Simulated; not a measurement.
The reference is SnO₂ (space group P4_2/nmc, No. 137; a = 3.593 Å, c = 5.532 Å; a hypothetical phase, not in the database extracts checked; a tetragonally distorted fluorite structure).

Calculations: PBE (plane waves to 420 eV, PAW, spin-orbit coupling left out).

Base values:

| Property | Value |
|---|---|
| Band gap | 0.79 eV |
| Shortest interatomic distance | 204.5 pm |
| Electron mass | 0.16 mₑ along c, 0.13 mₑ across (at Γ) |
| Smallest direct gap | 0.83 eV |

Modification: cell and atoms relaxed at a pressure of 7.5 GPa.

### Question
What happens to the band gap?

### Answer
The band gap grows by 0.227 eV to 1.01 eV.

### Question
What does the calculation give for the shortest interatomic distance after the change?

### Answer
The shortest interatomic distance drops by 0.98 pm (204.5 pm → 203.6 pm).

### Question
Estimate the effect on the electron mass.

### Answer
The electron mass changes from 0.16 mₑ along c, 0.13 mₑ across (at Γ) to 0.17 mₑ along c, 0.15 mₑ across (at Γ).

### Question
Estimate the effect on the smallest direct gap.

### Answer
The smallest direct gap goes up by 0.30 eV to 1.13 eV.

Load acts through the strain it causes; cell and atoms are relaxed under it. Effective masses come from finite differences of ±0.01 Å⁻¹. No phonon test of stability was made. Competing high-pressure phases were not computed.

The program is a code for electronic structure.
